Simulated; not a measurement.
Start of a relaxation of NiGe (0 0 1) on silicon (0 0 1), P on 4 of 4 substrate sites at each interface (film strained to the substrate, started from cuts of the bulks and a machine-learned relaxation; slabs Si40P8 and Ni24Ge24, which can lie off the formulas), prepared with a machine-learned potential:

```yaml
crystal:
  lattice:
    - [5.47000, 0.00000, 0.01224]
    - [5.47000, 10.94000, -0.02002]
    - [0.97962, -0.09234, 27.81617]
  atoms:
    - { symbol: Si, position: [0.99227, 0.99274, 0.06709] }
    - { symbol: Si, position: [0.24825, 0.24356, 0.07243] }
    - { symbol: Si, position: [0.48634, 0.49405, 0.06240] }
    - { symbol: Si, position: [0.73514, 0.73920, 0.06511] }
    - { symbol: P, position: [0.14351, 0.11497, 0.02619] }
    - { symbol: P, position: [0.48143, 0.32467, 0.02986] }
    - { symbol: P, position: [0.61052, 0.62203, 0.00901] }
    - { symbol: P, position: [0.90944, 0.85590, 0.02404] }
    - { symbol: Si, position: [0.46709, 0.99501, 0.16503] }
    - { symbol: Si, position: [0.71817, 0.24972, 0.16482] }
    - { symbol: Si, position: [0.96468, 0.49933, 0.16419] }
    - { symbol: Si, position: [0.21564, 0.74584, 0.16321] }
    - { symbol: Si, position: [0.61358, 0.11673, 0.11815] }
    - { symbol: Si, position: [0.84490, 0.37725, 0.11472] }
    - { symbol: Si, position: [0.10549, 0.61710, 0.11283] }
    - { symbol: Si, position: [0.35710, 0.86828, 0.11497] }
    - { symbol: Si, position: [0.94295, 0.00085, 0.26239] }
    - { symbol: Si, position: [0.19394, 0.25142, 0.26262] }
    - { symbol: Si, position: [0.44369, 0.50130, 0.26255] }
    - { symbol: Si, position: [0.69324, 0.75052, 0.26246] }
    - { symbol: Si, position: [0.08134, 0.12437, 0.21377] }
    - { symbol: Si, position: [0.32987, 0.37509, 0.21348] }
    - { symbol: Si, position: [0.57952, 0.62441, 0.21315] }
    - { symbol: Si, position: [0.83297, 0.87235, 0.21340] }
    - { symbol: Si, position: [0.41766, 0.00500, 0.36056] }
    - { symbol: Si, position: [0.66872, 0.25546, 0.36102] }
    - { symbol: Si, position: [0.92341, 0.50317, 0.36114] }
    - { symbol: Si, position: [0.17077, 0.75372, 0.36055] }
    - { symbol: Si, position: [0.55736, 0.12790, 0.31176] }
    - { symbol: Si, position: [0.80795, 0.37768, 0.31181] }
    - { symbol: Si, position: [0.05766, 0.62710, 0.31170] }
    - { symbol: Si, position: [0.30715, 0.87751, 0.31156] }
    - { symbol: Si, position: [0.88568, 0.01119, 0.45767] }
    - { symbol: Si, position: [0.14370, 0.25850, 0.46056] }
    - { symbol: Si, position: [0.40510, 0.50614, 0.46104] }
    - { symbol: Si, position: [0.65197, 0.75318, 0.45818] }
    - { symbol: Si, position: [0.03181, 0.13303, 0.41004] }
    - { symbol: Si, position: [0.28627, 0.38048, 0.41145] }
    - { symbol: Si, position: [0.53616, 0.62857, 0.40976] }
    - { symbol: Si, position: [0.78220, 0.88039, 0.40923] }
    - { symbol: P, position: [0.36495, 0.00446, 0.55237] }
    - { symbol: P, position: [0.61800, 0.25618, 0.55515] }
    - { symbol: P, position: [0.90433, 0.50811, 0.55933] }
    - { symbol: P, position: [0.02845, 0.79561, 0.54408] }
    - { symbol: Si, position: [0.50224, 0.13132, 0.50959] }
    - { symbol: Si, position: [0.77000, 0.38587, 0.51148] }
    - { symbol: Si, position: [0.01345, 0.63276, 0.50859] }
    - { symbol: Si, position: [0.25482, 0.88365, 0.50316] }
    - { symbol: Ni, position: [0.69593, 0.11493, 0.72912] }
    - { symbol: Ni, position: [0.36403, 0.45156, 0.72836] }
    - { symbol: Ni, position: [0.03379, 0.79080, 0.72763] }
    - { symbol: Ni, position: [0.50988, 0.27986, 0.63510] }
    - { symbol: Ni, position: [0.18609, 0.61676, 0.65875] }
    - { symbol: Ni, position: [0.86607, 0.95370, 0.65184] }
    - { symbol: Ni, position: [0.00072, 0.28763, 0.62976] }
    - { symbol: Ni, position: [0.71117, 0.61449, 0.62725] }
    - { symbol: Ni, position: [0.39393, 0.94466, 0.62822] }
    - { symbol: Ni, position: [0.18743, 0.12247, 0.74959] }
    - { symbol: Ni, position: [0.86319, 0.44709, 0.74990] }
    - { symbol: Ni, position: [0.52514, 0.79169, 0.75006] }
    - { symbol: Ge, position: [0.94435, 0.10672, 0.60887] }
    - { symbol: Ge, position: [0.54338, 0.46326, 0.61554] }
    - { symbol: Ge, position: [0.26153, 0.77471, 0.61562] }
    - { symbol: Ge, position: [0.31189, 0.28487, 0.76826] }
    - { symbol: Ge, position: [0.97756, 0.62255, 0.76530] }
    - { symbol: Ge, position: [0.64501, 0.95279, 0.77095] }
    - { symbol: Ge, position: [0.79874, 0.28092, 0.70599] }
    - { symbol: Ge, position: [0.50527, 0.61841, 0.71138] }
    - { symbol: Ge, position: [0.16347, 0.95593, 0.70892] }
    - { symbol: Ge, position: [0.40210, 0.12113, 0.66689] }
    - { symbol: Ge, position: [0.07596, 0.44279, 0.66845] }
    - { symbol: Ge, position: [0.74465, 0.78345, 0.66715] }
    - { symbol: Ni, position: [0.64505, 0.13057, 0.92520] }
    - { symbol: Ni, position: [0.32575, 0.47049, 0.91497] }
    - { symbol: Ni, position: [0.98414, 0.80863, 0.94482] }
    - { symbol: Ni, position: [0.48016, 0.29032, 0.84907] }
    - { symbol: Ni, position: [0.14446, 0.62682, 0.84432] }
    - { symbol: Ni, position: [0.82061, 0.95902, 0.85273] }
    - { symbol: Ni, position: [0.98688, 0.28860, 0.82674] }
    - { symbol: Ni, position: [0.64574, 0.63471, 0.82516] }
    - { symbol: Ni, position: [0.33236, 0.95108, 0.83158] }
    - { symbol: Ni, position: [0.11744, 0.14318, 0.94830] }
    - { symbol: Ni, position: [0.80956, 0.48205, 0.94779] }
    - { symbol: Ni, position: [0.49574, 0.78395, 0.95393] }
    - { symbol: Ge, position: [0.87281, 0.12148, 0.81025] }
    - { symbol: Ge, position: [0.53450, 0.45608, 0.80908] }
    - { symbol: Ge, position: [0.19548, 0.79678, 0.80887] }
    - { symbol: Ge, position: [0.25513, 0.31543, 0.95946] }
    - { symbol: Ge, position: [0.01718, 0.61763, 0.96741] }
    - { symbol: Ge, position: [0.55085, 0.97614, 0.96972] }
    - { symbol: Ge, position: [0.76758, 0.30500, 0.90935] }
    - { symbol: Ge, position: [0.42918, 0.64267, 0.90406] }
    - { symbol: Ge, position: [0.11187, 0.96272, 0.91355] }
    - { symbol: Ge, position: [0.35263, 0.12407, 0.86822] }
    - { symbol: Ge, position: [0.00333, 0.46390, 0.86437] }
    - { symbol: Ge, position: [0.72032, 0.79182, 0.87704] }
```

Calculation: PBE (plane waves to 420 eV, PAW). No spin–orbit coupling; the runs are not spin-polarised. Its k-point mesh 5×3×1, Fermi–Dirac width 0.05 eV.

Held fixed: cell quantities a, b, gamma; free forces relaxed under 0.04 eV/Å.

### Question
What does it relax into, and how much energy is released?

### Answer
The energy falls by 2.378 eV, and the end has space group P1.

```yaml
crystal:
  lattice:
    - [5.46991, 0.00022, 0.03314]
    - [5.47061, 10.93845, -0.16655]
    - [1.08546, -0.51742, 28.00690]
  atoms:
    - { symbol: Si, position: [0.97348, 0.99877, 0.06952] }
    - { symbol: Si, position: [0.23022, 0.23921, 0.07473] }
    - { symbol: Si, position: [0.49673, 0.49555, 0.06545] }
    - { symbol: Si, position: [0.75143, 0.73511, 0.06363] }
    - { symbol: P, position: [0.98841, 0.16049, 0.02747] }
    - { symbol: P, position: [0.51050, 0.31098, 0.03342] }
    - { symbol: P, position: [0.60419, 0.62222, 0.01392] }
    - { symbol: P, position: [0.90171, 0.86208, 0.02088] }
    - { symbol: Si, position: [0.45496, 0.99414, 0.16817] }
    - { symbol: Si, position: [0.70290, 0.25398, 0.16528] }
    - { symbol: Si, position: [0.96018, 0.50641, 0.16751] }
    - { symbol: Si, position: [0.21049, 0.75228, 0.16307] }
    - { symbol: Si, position: [0.59128, 0.11550, 0.12163] }
    - { symbol: Si, position: [0.84196, 0.38207, 0.11893] }
    - { symbol: Si, position: [0.10127, 0.62013, 0.11511] }
    - { symbol: Si, position: [0.35767, 0.87130, 0.11337] }
    - { symbol: Si, position: [0.92032, 0.01113, 0.26360] }
    - { symbol: Si, position: [0.17539, 0.25953, 0.26312] }
    - { symbol: Si, position: [0.43000, 0.51274, 0.26348] }
    - { symbol: Si, position: [0.67732, 0.76002, 0.26446] }
    - { symbol: Si, position: [0.06095, 0.13090, 0.21453] }
    - { symbol: Si, position: [0.31801, 0.38222, 0.21565] }
    - { symbol: Si, position: [0.56350, 0.63517, 0.21426] }
    - { symbol: Si, position: [0.82326, 0.87697, 0.21494] }
    - { symbol: Si, position: [0.38446, 0.02186, 0.36213] }
    - { symbol: Si, position: [0.63827, 0.27180, 0.36101] }
    - { symbol: Si, position: [0.91129, 0.51476, 0.36138] }
    - { symbol: Si, position: [0.14140, 0.77242, 0.36085] }
    - { symbol: Si, position: [0.52990, 0.14032, 0.31290] }
    - { symbol: Si, position: [0.78821, 0.39013, 0.31233] }
    - { symbol: Si, position: [0.03944, 0.63913, 0.31273] }
    - { symbol: Si, position: [0.28257, 0.89243, 0.31213] }
    - { symbol: Si, position: [0.84195, 0.03618, 0.45978] }
    - { symbol: Si, position: [0.10244, 0.27682, 0.46229] }
    - { symbol: Si, position: [0.38935, 0.52910, 0.45822] }
    - { symbol: Si, position: [0.62054, 0.77267, 0.45599] }
    - { symbol: Si, position: [0.99008, 0.15342, 0.41064] }
    - { symbol: Si, position: [0.26030, 0.39615, 0.41371] }
    - { symbol: Si, position: [0.51382, 0.64675, 0.40622] }
    - { symbol: Si, position: [0.74708, 0.90227, 0.41016] }
    - { symbol: P, position: [0.33474, 0.00904, 0.55255] }
    - { symbol: P, position: [0.31409, 0.30234, 0.57378] }
    - { symbol: P, position: [0.95535, 0.52417, 0.55212] }
    - { symbol: P, position: [0.00164, 0.81801, 0.54760] }
    - { symbol: Si, position: [0.44284, 0.14985, 0.51381] }
    - { symbol: Si, position: [0.74181, 0.42816, 0.51200] }
    - { symbol: Si, position: [0.99737, 0.66215, 0.50344] }
    - { symbol: Si, position: [0.21586, 0.90113, 0.50080] }
    - { symbol: Ni, position: [0.71735, 0.10549, 0.72687] }
    - { symbol: Ni, position: [0.39167, 0.43742, 0.72630] }
    - { symbol: Ni, position: [0.06056, 0.77400, 0.72400] }
    - { symbol: Ni, position: [0.54886, 0.27284, 0.64225] }
    - { symbol: Ni, position: [0.25532, 0.58856, 0.64849] }
    - { symbol: Ni, position: [0.90347, 0.93596, 0.64910] }
    - { symbol: Ni, position: [0.05309, 0.27148, 0.62859] }
    - { symbol: Ni, position: [0.74634, 0.59255, 0.62366] }
    - { symbol: Ni, position: [0.41284, 0.92448, 0.62629] }
    - { symbol: Ni, position: [0.21363, 0.10768, 0.75009] }
    - { symbol: Ni, position: [0.88328, 0.43985, 0.75121] }
    - { symbol: Ni, position: [0.55264, 0.77511, 0.74808] }
    - { symbol: Ge, position: [0.95166, 0.09890, 0.60897] }
    - { symbol: Ge, position: [0.61871, 0.42349, 0.59796] }
    - { symbol: Ge, position: [0.30105, 0.75516, 0.61090] }
    - { symbol: Ge, position: [0.34294, 0.27503, 0.76904] }
    - { symbol: Ge, position: [0.00999, 0.61293, 0.76640] }
    - { symbol: Ge, position: [0.68026, 0.94100, 0.76873] }
    - { symbol: Ge, position: [0.85375, 0.26973, 0.70714] }
    - { symbol: Ge, position: [0.53768, 0.60195, 0.70675] }
    - { symbol: Ge, position: [0.20110, 0.93849, 0.70596] }
    - { symbol: Ge, position: [0.42908, 0.09912, 0.66533] }
    - { symbol: Ge, position: [0.08165, 0.44024, 0.67024] }
    - { symbol: Ge, position: [0.78359, 0.76278, 0.66351] }
    - { symbol: Ni, position: [0.66584, 0.11038, 0.92638] }
    - { symbol: Ni, position: [0.34675, 0.45847, 0.91748] }
    - { symbol: Ni, position: [0.97090, 0.81102, 0.93675] }
    - { symbol: Ni, position: [0.50991, 0.27893, 0.85081] }
    - { symbol: Ni, position: [0.16933, 0.61806, 0.84703] }
    - { symbol: Ni, position: [0.84229, 0.94723, 0.85173] }
    - { symbol: Ni, position: [0.00808, 0.28190, 0.82770] }
    - { symbol: Ni, position: [0.67505, 0.61970, 0.82474] }
    - { symbol: Ni, position: [0.34919, 0.94427, 0.82821] }
    - { symbol: Ni, position: [0.14534, 0.13942, 0.95270] }
    - { symbol: Ni, position: [0.83161, 0.47757, 0.95062] }
    - { symbol: Ni, position: [0.49971, 0.77736, 0.95133] }
    - { symbol: Ge, position: [0.88533, 0.11062, 0.80866] }
    - { symbol: Ge, position: [0.54720, 0.44386, 0.80813] }
    - { symbol: Ge, position: [0.21742, 0.78134, 0.80654] }
    - { symbol: Ge, position: [0.29803, 0.30173, 0.95900] }
    - { symbol: Ge, position: [0.03974, 0.61612, 0.96986] }
    - { symbol: Ge, position: [0.54275, 0.96557, 0.97049] }
    - { symbol: Ge, position: [0.79748, 0.29232, 0.91065] }
    - { symbol: Ge, position: [0.45788, 0.62629, 0.90541] }
    - { symbol: Ge, position: [0.13905, 0.95584, 0.91132] }
    - { symbol: Ge, position: [0.36256, 0.11664, 0.86870] }
    - { symbol: Ge, position: [0.02069, 0.45668, 0.86696] }
    - { symbol: Ge, position: [0.70733, 0.78449, 0.87275] }
```
